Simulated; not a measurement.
A 47-atom cell of Ru vacancy + Os on the Ru site in hcp Ru, charge 0, off equilibrium (a step of a relaxation). The numbers are results of PBE, PAW (plane waves to 420 eV), not measurements. 4×4×4 shifted k-points, no spin polarisation. The relaxation began from host sites. No random moves were made, so the site's symmetry is held.

```
47
Lattice="8.164 0.000 0.000 0.000 9.427 0.000 0.000 0.000 8.586" Properties=species:S:1:pos:R:3 pbc="T T T"
Os     0.000     3.143     3.220
Ru     1.361     0.786     3.220
Ru     1.361     3.928     1.073
Ru     0.000     1.571     5.366
Ru     0.000     3.143     7.513
Ru     1.361     0.786     7.513
Ru     1.361     3.928     5.366
Ru     0.000     6.284     1.073
Ru     0.000     7.856     3.220
Ru     1.361     5.500     3.220
Ru     1.361     8.641     1.073
Ru     0.000     6.284     5.366
Ru     0.000     7.856     7.513
Ru     1.361     5.500     7.513
Ru     1.361     8.641     5.366
Ru     2.721     1.571     1.073
Ru     2.721     3.143     3.220
Ru     4.082     0.786     3.220
Ru     4.082     3.928     1.073
Ru     2.721     1.571     5.366
Ru     2.721     3.143     7.513
Ru     4.082     0.786     7.513
Ru     4.082     3.928     5.366
Ru     2.721     6.284     1.073
Ru     2.721     7.856     3.220
Ru     4.082     5.500     3.220
Ru     4.082     8.641     1.073
Ru     2.721     6.284     5.366
Ru     2.721     7.856     7.513
Ru     4.082     5.500     7.513
Ru     4.082     8.641     5.366
Ru     5.443     1.571     1.073
Ru     5.443     3.143     3.220
Ru     6.803     0.786     3.220
Ru     6.803     3.928     1.073
Ru     5.443     1.571     5.366
Ru     5.443     3.143     7.513
Ru     6.803     0.786     7.513
Ru     6.803     3.928     5.366
Ru     5.443     6.284     1.073
Ru     5.443     7.856     3.220
Ru     6.803     5.500     3.220
Ru     6.803     8.641     1.073
Ru     5.443     6.284     5.366
Ru     5.443     7.856     7.513
Ru     6.803     5.500     7.513
Ru     6.803     8.641     5.366
```

**Question.** Which atoms (counted from 1) feel the largest forces, and how much energy is released by the end of this relaxation?

**Answer.** 
```csv
atom,Fx,Fy,Fz,size (eV/Å)
Os1,0.00,-0.57,0.02,0.57
Ru2,-0.44,0.36,-0.01,0.56
Ru34,0.44,0.36,-0.01,0.56
Ru5,0.00,-0.52,-0.01,0.52
Ru38,0.39,0.27,0.00,0.48
Ru6,-0.39,0.27,0.00,0.48
```
Relaxation lowers the energy by 0.098 eV.
